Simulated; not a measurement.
Se_Mo in monolayer 1H MoSe2 (start: the Mo site; 48-site cell, 3×3×1 Γ-centred sampling), charge 0. Calculation: PBE, PAW (plane waves to 420 eV).

```
Property                                        Value
------------------------------------  ---------------
total energy of the defect cell       -254847.6482 eV
total energy of the perfect cell      -254339.6276 eV
μ(Se) in trigonal Se, atoms added +1    -5469.0792 eV
μ(Mo) in bcc Mo, atoms added −1         -4956.0204 eV
Δμ(Se), Se-rich                              0.000 eV
Δμ(Mo), Se-rich                             -2.048 eV
```

**Question.** Work out the formation energy.

**Answer.** E_f = E(defect) − E(perfect) − Σ n μ = -508.021 − (-511.011) = 2.99 eV.
